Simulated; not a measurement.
# BeTe: response to strain

Take BeTe in the zinc blende structure (space group F-43m, No. 216; a = 5.6635 Å) as the base. Axes: x, y, z lie along the cube axes.

Strains are applied to the cell and any free atomic positions relax; under biaxial strain the out-of-plane vector relaxes too.

All numbers come from an electronic-structure code, PBE, PAW, cutoff 420 eV, spin-orbit coupling left out.

```json
[
 {"change": "base", "band gap": "2.03 eV", "shortest interatomic distance": "245.2 pm", "out-of-plane strain": "–"},
 {"change": "biaxial strain −3.00 %, plane normal [001], relaxed out of plane", "band gap": "1.71 eV", "shortest interatomic distance": "242.2 pm", "out-of-plane strain": "+2.22 %"},
 {"change": "biaxial strain −2.00 %, plane normal [001], relaxed out of plane", "band gap": "1.82 eV", "shortest interatomic distance": "243.2 pm", "out-of-plane strain": "+1.50 %"},
 {"change": "biaxial strain −1.50 %, plane normal [001], relaxed out of plane", "band gap": "1.87 eV", "shortest interatomic distance": "243.7 pm", "out-of-plane strain": "+1.13 %"},
 {"change": "biaxial strain −1.00 %, plane normal [001], relaxed out of plane", "band gap": "1.93 eV", "shortest interatomic distance": "244.2 pm", "out-of-plane strain": "+0.76 %"},
 {"change": "biaxial strain +0.50 %, plane normal [001], relaxed out of plane", "band gap": "1.97 eV", "shortest interatomic distance": "245.8 pm", "out-of-plane strain": "-0.37 %"},
 {"change": "biaxial strain +1.00 %, plane normal [001], relaxed out of plane", "band gap": "1.92 eV", "shortest interatomic distance": "246.3 pm", "out-of-plane strain": "-0.75 %"},
 {"change": "biaxial strain +1.50 %, plane normal [001], relaxed out of plane", "band gap": "1.87 eV", "shortest interatomic distance": "246.8 pm", "out-of-plane strain": "-1.14 %"},
 {"change": "biaxial strain +2.00 %, plane normal [001], relaxed out of plane", "band gap": "1.83 eV", "shortest interatomic distance": "247.3 pm", "out-of-plane strain": "-1.52 %"},
 {"change": "biaxial strain +3.00 %, plane normal [001], relaxed out of plane", "band gap": "1.74 eV", "shortest interatomic distance": "248.3 pm", "out-of-plane strain": "-2.31 %"}
]
```

With Te present, leaving out spin-orbit coupling can change the band edges. Semilocal Kohn–Sham gaps tend to fall short of experiment. Stability against distortions was not tested.
